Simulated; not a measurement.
The starting structures come from a database of crystals and need not be the phases stable at ambient conditions.

 Where the default PAW files enter, the runs use the earlier of the program's two default sets.

Crystal: WCl$_{6}$ (R-3, not sure to be the ambient phase, 7 atoms a cell, 25.9 Å³ an atom); both levels run on this one cell.

Complex bands along the normal of (001) by the program (plane waves, PAW, no spin-orbit coupling). r2SCAN gives a gap of 1.87 eV and a slowest mid-gap decay of 0.241 1/Å.

Q: What does PBE give on the same cell, and what does that do to the current through 2 nm?

A: Gap 1.67 eV, κ = 0.225 1/Å. The mid-gap transmission through 2 nm changes by exp(2 × 20 × (0.241 − 0.225)) = a factor of 1.9 against r2SCAN.

The program is a code for electronic structure.
